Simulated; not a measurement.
Si (R-3m): band-edge transport data

Data:

```xyz
2
Lattice="0.0677 2.7693 2.7693 2.7693 0.0677 2.7693 2.7693 2.7693 0.0677" Properties=species:S:1:pos:R:3 pbc="T T T"
Si     0.0082     0.0082     0.0082
Si     1.3934     1.3934     1.3934
```

Level of theory: r2SCAN with spin-orbit coupling, rigid bands (plane waves, PAW). Condition of this run: uniaxial stress along [111] of -5.4 GPa (compression positive) (the target of the relaxation). How the cell was made: cell and atoms relaxed with PBEsol, then loaded as said.

- band gap: 0.61 eV
- electron conductivity mass (300 K, dilute; mean of the mass tensor's diagonal): 0.35 mₑ
- hole conductivity mass (300 K, dilute; mean of the mass tensor's diagonal): 0.46 mₑ
- effective density of states N_c (300 K): 5.0e19 cm⁻³
- effective density of states N_v (300 K): 1.1e19 cm⁻³
- density-of-states mass, electrons: 1.58 mₑ
- density-of-states mass, holes: 0.57 mₑ
- Seebeck coefficient, n-type 1e19 cm⁻³, 300 K: -347 μV/K
- best n-type power factor at 300 K for τ = 10 fs (along the cubic axes x, y and z, which are equivalent here, not along [111]; densities from 1e16 to 1e21 cm⁻³ tried, whether or not they can be reached): 22 μW/(cm·K²) at 1e20 cm⁻³
- Seebeck coefficient, p-type 1e19 cm⁻³, 300 K: 264 μV/K

Rigid bands; masses and Seebeck coefficients take one relaxation time τ for all states and one kind of carrier; polarons and phonon drag are left out. Geometry: cell and atoms relaxed with PBEsol.
